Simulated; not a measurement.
Start of a relaxation of (C)2/(BN)6 zinc blende (110) superlattice on C:

```xyz
16
Lattice="2.5255 0.0000 0.0000 0.0000 3.5716 0.0000 0.0000 0.0000 10.3183" Properties=species:S:1:pos:R:3 pbc="T T T"
C      0.0000     0.0000     0.0000
C      1.2627     0.8929     0.0000
C      1.2627     1.7858     1.2627
C      0.0000     2.6787     1.2627
B      0.0000     0.0000     2.5435
N      1.2627     0.8929     2.5435
B      1.2627     1.7858     3.8423
N      0.0000     2.6787     3.8423
B      0.0000     0.0000     5.1411
N      1.2627     0.8929     5.1411
B      1.2627     1.7858     6.4399
N      0.0000     2.6787     6.4399
B      0.0000     0.0000     7.7387
N      1.2627     0.8929     7.7387
B      1.2627     1.7858     9.0376
N      0.0000     2.6787     9.0376
```

The numbers are results of PBE (plane waves to 420 eV, PAW), not measurements. Scalar-relativistic, without spin–orbit coupling. Its k-point mesh 9×7×3, Fermi–Dirac width 0.01 eV.

Held fixed: cell quantities a, b, angles; free forces relaxed under 0.02 eV/Å.

What does it relax into, and how much energy is released?

The energy falls by 0.180 eV, and the end has space group Pmn2_1, which the start had and the run cannot lower.

```xyz
16
Lattice="2.5255 0.0000 0.0000 0.0000 3.5716 0.0000 0.0000 0.0000 10.2715" Properties=species:S:1:pos:R:3 pbc="T T T"
C      0.0000    -0.0547     0.0038
C      1.2627     0.8222     0.0149
C      1.2627     1.7310     1.2532
C      0.0000     2.6080     1.2421
B      0.0000    -0.0032     2.5436
N      1.2627     0.9132     2.5440
B      1.2627     1.8142     3.8333
N      0.0000     2.7066     3.8446
B      0.0000     0.0252     5.1239
N      1.2627     0.9195     5.1166
B      1.2627     1.8110     6.4046
N      0.0000     2.7053     6.4119
B      0.0000     0.0284     7.6951
N      1.2627     0.9209     7.6838
B      1.2627     1.7826     8.9849
N      0.0000     2.6990     8.9844
```
